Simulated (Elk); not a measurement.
A self-consistent single point of BAs (R3m, 2 atoms in the cell) with Elk

Level of theory: PBE, all-electron FP-LAPW, Elk's shipped species files, APW+lo basis with extra local orbitals run with Elk.

The input file:

```
tasks
  0

xctype
  20

rgkmax
  7.5

gmaxvr
  14.0

nxlo
  2

lorbcnd
  .true.

lmaxi
  3

swidth
  0.000734986

maxscl
  100

scale
  1.889726125

avec
    0.0000000000    2.3828300000    2.3828300000
    2.3828300000    0.0000000000    2.3828300000
    2.3828300000    2.3828300000    0.0000000000

atoms
  2
  'B.in'
  1
  0.0060570000  0.0060570000  0.0060570000    0.0 0.0 0.0
  'As.in'
  1
  0.2500000000  0.2500000000  0.2500000000    0.0 0.0 0.0

ngridk
  4 4 4
```

Output (repeated stretches shortened):

```
│ Elk code version 10.2.4 │

All units are atomic (Hartree, Bohr, etc.)

│ Ground-state run starting from atomic densities │

Lattice vectors :
   0.000000000       4.502896102       4.502896102
   4.502896102       0.000000000       4.502896102
   4.502896102       4.502896102       0.000000000

Unit cell volume      :    182.6021030
Brillouin zone volume :    1.358419259

Muffin-tin inner radius fraction :   0.1000000000E-01

Nuclei treated as point charges

Species :    1 (B)
 parameters loaded from : B.in
 name : boron
 nuclear charge    :   -5.000000000
 electronic charge :    5.000000000
 atomic mass :    19707.24741
 muffin-tin radius :    1.609346727
 number of radial points in muffin-tin :    297
 atomic positions (lattice), magnetic fields (Cartesian) :
   1 :   0.00000000  0.00000000  0.00000000    0.00000000  0.00000000  0.00000000

Species :    2 (As)
 parameters loaded from : As.in
 name : arsenic
 nuclear charge    :   -33.00000000
 electronic charge :    33.00000000
 atomic mass :    136573.7219
 muffin-tin radius :    2.145795636
 number of radial points in muffin-tin :    497
 atomic positions (lattice), magnetic fields (Cartesian) :
   1 :   0.24394300  0.24394300  0.24394300    0.00000000  0.00000000  0.00000000

Total number of atoms per unit cell :    2

Spin treatment :
 spin-unpolarised

Number of Bravais lattice symmetries :   48
Number of crystal symmetries         :    6
Crystal has no inversion symmetry
Complex Hermitian eigensolver will be used

k-point grid :      4     4     4
k-point offset :    0.000000000       0.000000000       0.000000000
k-point set is reduced with full crystal symmetry group
Total number of k-points :       20

Muffin-tin radius times maximum |G+k| :    7.500000000
 using average radius
Maximum |G+k| for APW functions       :    3.994522324
Maximum (1/2)|G+k|²                   :    7.978104298
Maximum |G| for potential and density :    14.00000000
 potential will be trimmed for |G| > 2 gkmax
Constant for pseudocharge density :    8
Radial integration step length :    4

G-vector grid sizes :     30    30    30
Number of G-vectors :     8393

Maximum angular momentum used for
 APW functions                      :    8
 outer part of muffin-tin           :    6
 inner part of muffin-tin           :    3

Total nuclear charge    :   -38.00000000
Total core charge       :    20.00000000
Total valence charge    :    18.00000000
Total excess charge     :    0.000000000
Total electronic charge :    38.00000000

Effective Wigner radius, rₛ :    1.046834088

Number of empty states         :    8
Total number of valence states :   17
Total number of core states    :   20

Conduction state local-orbitals added automatically
Total number of local-orbitals :  145

Exchange-correlation functional :     20     0     0
 Perdew-Burke-Ernzerhof, Phys. Rev. Lett. 77, 3865 (1996)
 gradient requirement :    1
 generalised gradient approximation (GGA)

Smearing type :    3
 Fermi-Dirac
Smearing width :   0.7349860000E-03
Effective electronic temperature (K) :    232.0902224

Mixing type :    3
 Broyden mixing, J. Phys. A: Math. Gen. 17, L317 (1984)

Kohn-Sham potential initialised from atomic data

│ Self-consistent loop started │
│ Loop number : 1 │
 total energy                :     -2287.43107575
│ Loop number : 2 │
 total energy                :     -2287.48094204
RMS change in Kohn-Sham potential (target) :    3.838118931     (  0.1000000000E-05)
Absolute change in total energy (target)   :   0.4986628550E-01 (  0.1000000000E-03)
│ Loop number : 3 │
 total energy                :     -2287.06739903
RMS change in Kohn-Sham potential (target) :    3.409755566     (  0.1000000000E-05)
Absolute change in total energy (target)   :   0.4010764368     (  0.1000000000E-03)
│ Loop number : 4 │
 total energy                :     -2286.39523249
RMS change in Kohn-Sham potential (target) :    1.409162242     (  0.1000000000E-05)
Absolute change in total energy (target)   :   0.7724356523     (  0.1000000000E-03)
│ Loop number : 5 │
 total energy                :     -2286.10122688
RMS change in Kohn-Sham potential (target) :   0.3789995943     (  0.1000000000E-05)
Absolute change in total energy (target)   :   0.4871145176     (  0.1000000000E-03)
│ Loop number : 6 │
 total energy                :     -2286.03326838
RMS change in Kohn-Sham potential (target) :   0.6587407693E-01 (  0.1000000000E-05)
Absolute change in total energy (target)   :   0.1897371287     (  0.1000000000E-03)
│ Loop number : 7 │
 total energy                :     -2286.02582758
RMS change in Kohn-Sham potential (target) :   0.1207803324E-01 (  0.1000000000E-05)
Absolute change in total energy (target)   :   0.5487509047E-01 (  0.1000000000E-03)
│ Loop number : 8 │
 total energy                :     -2286.04211862
RMS change in Kohn-Sham potential (target) :   0.2440399391E-02 (  0.1000000000E-05)
Absolute change in total energy (target)   :   0.2572266978E-02 (  0.1000000000E-03)
│ Loop number : 9 │
 total energy                :     -2286.03675583
RMS change in Kohn-Sham potential (target) :   0.6392823618E-03 (  0.1000000000E-05)
Absolute change in total energy (target)   :   0.4719714433E-02 (  0.1000000000E-03)
│ Loop number : 10 │
 total energy                :     -2286.03606219
RMS change in Kohn-Sham potential (target) :   0.4979194689E-03 (  0.1000000000E-05)
Absolute change in total energy (target)   :   0.1873577628E-02 (  0.1000000000E-03)
│ Loop number : 11 │
 total energy                :     -2286.03477552
RMS change in Kohn-Sham potential (target) :   0.2747426421E-04 (  0.1000000000E-05)
Absolute change in total energy (target)   :   0.1755055792E-02 (  0.1000000000E-03)
│ Loop number : 12 │
 total energy                :     -2286.03473466
RMS change in Kohn-Sham potential (target) :   0.4535883358E-05 (  0.1000000000E-05)
Absolute change in total energy (target)   :   0.4796291728E-03 (  0.1000000000E-03)
│ Loop number : 13 │
 total energy                :     -2286.03473486
RMS change in Kohn-Sham potential (target) :   0.2524376448E-05 (  0.1000000000E-05)
Absolute change in total energy (target)   :   0.1197067581E-03 (  0.1000000000E-03)
│ Loop number : 14 │
 total energy                :     -2286.03473375
RMS change in Kohn-Sham potential (target) :   0.4159422742E-06 (  0.1000000000E-05)
Absolute change in total energy (target)   :   0.3104121924E-04 (  0.1000000000E-03)
Convergence targets achieved

│ Loop number : 15 │

Energies :
 Fermi                       :     0.324844548503
 sum of eigenvalues          :     -1314.45577522
 electron kinetic            :      2336.59006362
 core electron kinetic       :      2151.66815723
 Coulomb                     :     -4534.55858867
 Coulomb potential           :     -3536.61376526
 nuclear-nuclear             :     -259.042241274
 electron-nuclear            :     -5014.41892954
 Hartree                     :      738.902582141
 Madelung                    :     -2766.25170604
 xc potential                :     -114.432073590
 exchange                    :     -86.2850906809
 correlation                 :     -1.78111587683
 electron entropic           :    -0.156207715099E-11
 total energy                :     -2286.03473161

Density of states at Fermi energy :   0.1360562669E-06
 (states/Hartree/unit cell)

Estimated indirect band gap :   0.4103255388E-01
 from k-point      1 to k-point      8
Estimated direct band gap   :   0.1063316158
 at k-point      1

Charges :
 core                        :    20.00000000
 valence                     :    18.00000000
 interstitial                :    3.513722358
 muffin-tins (core leakage)
  species :    1 (B)
   atom    1                 :    3.528744306     (  0.2530366995E-03)
  species :    2 (As)
   atom    1                 :    30.95753334     (  0.6799668216E-03)
 total in muffin-tins        :    34.48627764
 total calculated charge     :    37.99022101
 total charge                :    38.00000000
 error                       :   0.9778990796E-02

│ Self-consistent loop stopped │
```

The run converged in 15 iterations. The count includes the last loop, which Elk runs after its targets are met.

The starting cell has typed, rounded lattice constants, without a prior relaxation at this level. Its lattice was rescaled by up to half a per cent. One atom was moved a little off its site on purpose. Values depend on the basis (sphere radii, cutoffs, local orbitals), which need not be converged. Another mesh or the band path of this cell gives a smaller gap, so this value is not converged in the mesh.
